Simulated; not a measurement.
We look at the surface energy of the Cu(100) slab, the mean of its two faces. Reaction: 48 Cu (fcc) → cell A.

Cell A: a slab of Cu (fcc, Fm-3m) cut along (100), 48 atoms, rectangular cell of 7.26 × 3.63 Å (26.3 Å²), symmetry P4/nmm within 0.02 Å, 19.9 Å thick under 16 Å of vacuum, in-plane vectors held at the crystal's; planes from bottom to top: Cu4 × 12; all atoms within 0.5 Å of the crystal's sites, so no reconstruction; spin state with PBE: run without spin, k-point mesh 5×10×1.
```xyz
48
Lattice="7.2579 0.0000 0.0000 0.0000 3.6290 0.0000 0.0000 0.0000 35.9594" Properties=species:S:1:pos:R:3 pbc="T T T"
Cu     0.0000     0.0000     8.0255
Cu     1.8145     1.8145     8.0255
Cu     3.6290     0.0000     8.0255
Cu     5.4435     1.8145     8.0255
Cu     1.8145     0.0000     9.7858
Cu     3.6290     1.8145     9.7858
Cu     5.4435     0.0000     9.7858
Cu     0.0000     1.8145     9.7858
Cu     0.0000     0.0000    11.6129
Cu     1.8145     1.8145    11.6129
Cu     3.6290     0.0000    11.6129
Cu     5.4435     1.8145    11.6129
Cu     1.8145     0.0000    13.4328
Cu     3.6290     1.8145    13.4328
Cu     5.4435     0.0000    13.4328
Cu     0.0000     1.8145    13.4328
Cu     0.0000     0.0000    15.2534
Cu     1.8145     1.8145    15.2534
Cu     3.6290     0.0000    15.2534
Cu     5.4435     1.8145    15.2534
Cu     1.8145     0.0000    17.0730
Cu     3.6290     1.8145    17.0730
Cu     5.4435     0.0000    17.0730
Cu     0.0000     1.8145    17.0730
Cu     0.0000     0.0000    18.8864
Cu     1.8145     1.8145    18.8864
Cu     3.6290     0.0000    18.8864
Cu     5.4435     1.8145    18.8864
Cu     1.8145     0.0000    20.7060
Cu     3.6290     1.8145    20.7060
Cu     5.4435     0.0000    20.7060
Cu     0.0000     1.8145    20.7060
Cu     0.0000     0.0000    22.5266
Cu     1.8145     1.8145    22.5266
Cu     3.6290     0.0000    22.5266
Cu     5.4435     1.8145    22.5266
Cu     1.8145     0.0000    24.3465
Cu     3.6290     1.8145    24.3465
Cu     5.4435     0.0000    24.3465
Cu     0.0000     1.8145    24.3465
Cu     0.0000     0.0000    26.1736
Cu     1.8145     1.8145    26.1736
Cu     3.6290     0.0000    26.1736
Cu     5.4435     1.8145    26.1736
Cu     1.8145     0.0000    27.9339
Cu     3.6290     1.8145    27.9339
Cu     5.4435     0.0000    27.9339
Cu     0.0000     1.8145    27.9339
```

Reference: Cu (fcc, Fm-3m), 4 atoms in the cell, the relaxed perfect crystal repeated, atoms not moved again; spin state with PBE: run without spin, k-point mesh 5×10×20 on the run's own vectors.

Plane-wave PAW calculations with the program, its PAW set soft_1, cutoff 420 eV. The structures are at rest with PBE, within the held lattices. Neutral cells; Fermi-Dirac smearing of at most 0.10 eV in the solids, energies taken to zero width. Larger cells are relaxed from a start prepared with the learned potential CHGNet, on a coarser mesh till forces fall under 0.03 eV/Å, which some starts already meet. A dispersion term (D3(BJ), or D4 for r2SCAN) was computed beside these levels and is taken off wherever the name lacks it. Space groups of crystals are read within 0.01 Å. Static lattices, no vibrational contributions. Cells are local rest points, mostly with their start's symmetry. No correction for cell size.

Question: Estimate the value that PBE returns for this input.

Answer: 1.50 J/m², for 48 Cu (fcc) → cell A.
